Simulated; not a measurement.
Take PbTe in the rock salt structure (space group Fm-3m, No. 225) as the base.

```xyz
2
Lattice="0.0000 3.2214 3.2214 3.2214 0.0000 3.2214 3.2214 3.2214 0.0000" Properties=species:S:1:pos:R:3 pbc="T T T"
Te     0.0000     0.0000     0.0000
Pb     3.2214     3.2214     3.2214
```

Cartesian axes are those of the cell as printed.

All numbers come from PBEsol (PAW; 420 eV plane waves; without spin-orbit coupling).

The change: a free-standing slab of 6 layers (12 atoms, 2 a layer) is cut normal to the z axis, with 15 Å of vacuum and the in-plane cell held at bulk.

### Question
What does the calculation give for the change of the spacing d12 from its bulk value of 3.221 Å after the change?

### Answer
The change of the spacing d12 from its bulk value of 3.221 Å is -4.8 %.

### Question
Predict the new excess energy per area of both faces.

### Answer
The excess energy per area of both faces (slab less bulk energy over the cell's area: twice a surface energy) is 0.46 J/m².

### Question
Estimate the effect on the gap character.

### Answer
The gap is very slightly indirect, and direct for practical purposes: the highest filled level is at k = (0, 0.429, 0) and the lowest empty one at X, (0, 0.5, 0), in the run's primitive reciprocal basis. The gap is 0.935 eV and the smallest direct gap 0.939 eV, too close for the sampled k-points to settle the order.

Slab and bulk use different k-meshes, which limits the precision of the excess energy. Spin-orbit coupling, missing from the scalar runs, can matter with Pb and Te. Stability against distortions was not tested. Labels are those of the standard path for the cell's own space group.
